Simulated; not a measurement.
The reference is GaN in the zinc blende structure (space group F-43m, No. 216; a = 4.549 Å). Axes: x, y, z lie along the cube axes.

The values are results of PBE, no SOC, not measurements.

A first run, uniaxial strain ε_xx = +0.53 %, gives secant values C11 ≈ 250 GPa and C12 ≈ 130 GPa from its stress. A second run applies biaxial strain −1.06 %, plane normal [001], relaxed out of plane.

Question: What does linear elasticity predict for −ε⊥/ε∥ in the second run, and what does the run give?

Answer: Linear elasticity: 2 C12/C11 = 1.04. The run gives 1.02; any difference comes from nonlinear terms at these strains and numerical noise.

Stability against distortions was not tested. This is not the structure that GaN has at room temperature and ambient pressure.
